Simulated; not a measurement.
By hand: surface energy of the Be(0001) slab, the mean of its two faces

Consider the surface energy of the Be(0001) slab, the mean of its two faces. Reaction: 8 Be (hcp) → cell A.

A: a slab of Be (hcp, P6₃/mmc) cut along (0001), 8 atoms, hexagonal cell of 2.26 Å (4.4 Å²), symmetry P-3m1, 12.7 Å thick under 16 Å of vacuum, in-plane vectors held at the crystal's; planes from bottom to top: Be × 8; all atoms within 0.5 Å of the crystal's sites, so no reconstruction; spin state with PBE: run without spin.

Setting: static, neutral cells (PAW) whose structures rest at the PBE level. The program runs with its PAW set soft_1. Other levels take these structures. The lattices are those relaxed with PBE, so at other levels the solids can be strained, which adds to the spread. A dispersion term (D3(BJ), or D4 for r2SCAN) was computed beside these levels and is taken off wherever the name lacks it.

Total energies of the cells in eV, at zero smearing width. They compare only within one column; the weights balance every element.

| cell | atoms | weight | PBE | PBE+D3(BJ) |
|---|---|---|---|---|
| A: Be(0001) slab | 8 | +1 | -741.12668 | -743.53899 |
| Be (hcp) | 2 | −4 | -185.53012 | -186.24041 |

PBE: (-741.12668) − 4 × (-185.53012) = 0.9938 eV; dividing by 2 × 4.439 Å² and converting at 16.022 J/m² per eV/Å² gives 1.79 J/m².

PBE+D3(BJ): (-743.53899) − 4 × (-186.24041) = 1.4226 eV; dividing by 2 × 4.439 Å² and converting at 16.022 J/m² per eV/Å² gives 2.57 J/m².
